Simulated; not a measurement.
Take Hf in the hcp (Mg type) structure (space group P6_3/mmc, No. 194; a = 3.204 Å, c = 5.072 Å; relaxed with 0.1 eV smearing) as the base. Axes: x lies along a and z along c of the hexagonal cell.

(Cell as relaxed with PBE.)

Levels (PAW, earlier PAW set): PBE (420 eV, no spin-orbit coupling); r2SCAN (500 eV, no SOC).

Each level relaxes its own structure.

```tsv
base	PBE	r2SCAN
volume per atom	22.55 Å³	22.36 Å³
lattice parameter a	3.204 Å	3.198 Å
band gap	zero	zero
```

Modification: the cell is stretched by 0.91 % along x with no lateral relaxation; the atoms relax in the strained cell.

```json
[
 {"quantity": "stress (xx, yy, zz, yz, xz, xy; compression positive)", "PBE": "(-1.5, -0.7, -0.6, 0.0, 0.0, 0.0) GPa", "r2SCAN": "(-1.7, -0.7, -0.6, 0.0, 0.0, 0.0) GPa"},
 {"quantity": "shortest interatomic distance", "PBE": "3.143 Å", "r2SCAN": "3.131 Å"},
 {"quantity": "energy relative to the base (free energy F)", "PBE": "+1.0 meV/atom", "r2SCAN": "+1.1 meV/atom"}
]
```

PBE's shortest interatomic distance lies 0.012 Å above r2SCAN's (0.4 %). Neither level is exact; r2SCAN is the comparison here, not a measurement.

Whether these cells are dynamically stable was not tested. All final runs are without spin polarisation.
